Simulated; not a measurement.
A set of cells, compared by their work function (top / bottom face where they differ).

Cell A: a slab of YC (rock salt, Fm-3m) cut along (100), 8 atoms, oblique cell of 3.60 × 5.08 Å (12.9 Å²), symmetry P4/nmm within 0.02 Å, 7.6 Å thick under 16 Å of vacuum, in-plane vectors held at the crystal's; planes from bottom to top: YC × 4; all atoms within 0.5 Å of the crystal's sites, in a cell too small to show a reconstruction; the host is a structure built by hand that this text hasn't matched to a measured one; spin state with PBE: run without spin, k-point mesh 12×8×1.
```
YC
1.0
    3.59556     0.00000     0.00000
   -3.59556     3.59556     0.00000
    0.00000     0.00000    23.62733
C Y
4 4
Cartesian
  0.00000   0.00000  10.54576
 -1.79778   1.79778   8.11446
  0.00000   0.00000  15.51287
 -1.79778   1.79778  13.08157
  0.00000   0.00000   8.01806
 -1.79778   1.79778  10.55021
  0.00000   0.00000  13.07712
 -1.79778   1.79778  15.60927
```

Cell B: a slab of YC (rock salt, Fm-3m) cut along (100), 9 atoms, oblique cell of 3.60 × 5.08 Å (12.9 Å²), symmetry Pm within 0.02 Å, 8.6 Å thick under 17 Å of vacuum, in-plane vectors held at the crystal's; planes from bottom to top: YC × 4 | O; added, foreign or displaced atoms, above the top plane: O bound to 1 C at 1.34 Å and, at longer range, to 2 Y; the host is a structure built by hand that this text hasn't matched to a measured one; spin state with PBE: no moments, k-point mesh 12×8×1.
```
CELL_PARAMETERS angstrom
      3.59556     0.00000     0.00000
     -3.59556     3.59556     0.00000
      0.00000     0.00000    25.49681
ATOMIC_POSITIONS crystal
  C  0.03198 0.06083 0.41776
  C  0.03702 0.56165 0.32183
  C  0.00965 0.06065 0.61431
  C  0.03944 0.56083 0.51980
  Y  0.03593 0.06127 0.31871
  Y  0.02861 0.56069 0.41781
  Y  0.02867 0.06059 0.51616
  Y  0.02153 0.56062 0.61390
  O  0.79076 0.06053 0.65692
```

All numbers come from an electronic-structure code, plane waves with PAW, the program's default PAW set, cutoff 420 eV. The structures are at rest with PBE, within the held lattices. Neutral cells; Fermi-Dirac smearing of at most 0.05 eV in the solids, energies taken to zero width. No structure search was made; lower ones may exist. No correction for cell size. The runs are scalar-relativistic, without spin-orbit coupling. A dispersion term ran beside these levels; it doesn't touch the electrons. Vacuum level less Fermi level; the slabs are metallic.

Q: What does PBE give for the work function (top / bottom face where they differ) of each cell (eV)?

A: 
| system | PBE |
|---|---|
| A | 3.57 |
| B | 3.87 / 3.73 |

With PBE the top face's value of B exceeds that of A by 0.3 eV. B's bottom face is clean YC (100), as in A, and in thick slabs the two would agree; their difference here shows how far slabs of four planes are from converged in thickness.
